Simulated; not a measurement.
Cell and atoms of amorphous Si₃₆Ge₁₂:

```
GeSi3
1.0
   10.21836     0.00000     0.00000
    0.00000    10.21836     0.00000
    0.00000     0.00000    10.21836
Si Ge
36 12
Direct
  0.05137   0.28841   0.85443
  0.47601   0.93761   0.95839
  0.37212   0.31814   0.10322
  0.86779   0.48343   0.33752
  0.60035   0.66056   0.18846
  0.85048   0.76191   0.69214
  0.08576   0.75131   0.68861
  0.37567   0.10304   0.83712
  0.97588   0.78499   0.33104
  0.42273   0.32847   0.87959
  0.08669   0.97871   0.63223
  0.41868   0.17003   0.45820
  0.92155   0.51534   0.11375
  0.76580   0.68755   0.35554
  0.96040   0.99893   0.22394
  0.24175   0.65233   0.86035
  0.01338   0.90099   0.00780
  0.42900   0.77144   0.80074
  0.19128   0.45850   0.54699
  0.41732   0.50977   0.22562
  0.67132   0.68743   0.56291
  0.98336   0.29622   0.07377
  0.85298   0.31054   0.72054
  0.14265   0.67883   0.47824
  0.23157   0.43124   0.78160
  0.44756   0.83860   0.17166
  0.72629   0.11443   0.71949
  0.69468   0.00466   0.92143
  0.50855   0.07108   0.64576
  0.39233   0.40733   0.44458
  0.57927   0.24762   0.17707
  0.72941   0.60864   0.99753
  0.28479   0.67011   0.10675
  0.81763   0.81304   0.91427
  0.06323   0.70433   0.13135
  0.49445   0.84043   0.59161
  0.98632   0.34337   0.49484
  0.69590   0.32546   0.37310
  0.85665   0.97518   0.58308
  0.77597   0.16415   0.07809
  0.13664   0.06499   0.84314
  0.59212   0.45992   0.57038
  0.77193   0.07820   0.37182
  0.32935   0.81630   0.40640
  0.22304   0.04136   0.44406
  0.65471   0.42399   0.82008
  0.07948   0.19460   0.29395
  0.53825   0.04145   0.29263
```

These are PBE, scalar-relativistic without spin-orbit coupling (plane waves to 420 eV, PAW) values and carry that method's errors. Neutral PBE cell, which sets pressure, energy and gap: sampling: a 2×2×2 Γ-centred mesh; Fermi-Dirac width 0.05 eV; no spin polarisation.

It comes from a melt-quench run on a machine-learned potential (CHGNet), relaxed afterwards by DFT. The hot cell started wider than the set density and was brought back towards it in steps. It is the lowest in DFT energy of 2 quenches. It is a model cell: composition and starting density were chosen by hand, and all elements were melted together. No dispersion term was used. Its density started from a set value of 2.93 and ended at 2.93 g/cm³. The quench (nominally 52 K/ps over its main leg) was far faster than any real one, so the model tends to hold more defects than a real film. Values belong to this one cell and scatter from quench to quench. The volume was held where the preparation left it.

### Question
Give the pressure, the energy against reference phases and the spacing of the highest filled and lowest empty levels.

### Answer

Pressure on a 2×2×2 Γ-centred mesh: -2.39 GPa
Largest force and stress component on that mesh (the relaxation ran on one k-point at (1/4, 1/4, 1/4)): 0.24 eV/Å and 3.0 GPa
Energy relative to silicon + germanium (lowest mix at this level among the phases computed, not always the ambient ones): 0.310 eV/atom
Gap on a 2×2×2 Γ-centred mesh (PBE): within the smearing (under twice its width)

The levels at the Fermi energy are partly filled. A closed spacing in one fast-quenched cell at PBE doesn't show the material to be a metal.

Bonds are counted up to Si-Si 2.72 Å, Si-Ge 2.80 Å, Ge-Ge 2.85 Å.

A PBE run on the one k-point at (1/4, 1/4, 1/4), where the gap is open at 0.39 eV, started with 1 μB on atoms that lack a bond or may hold spare charge and lost its moments; other starts weren't tried.
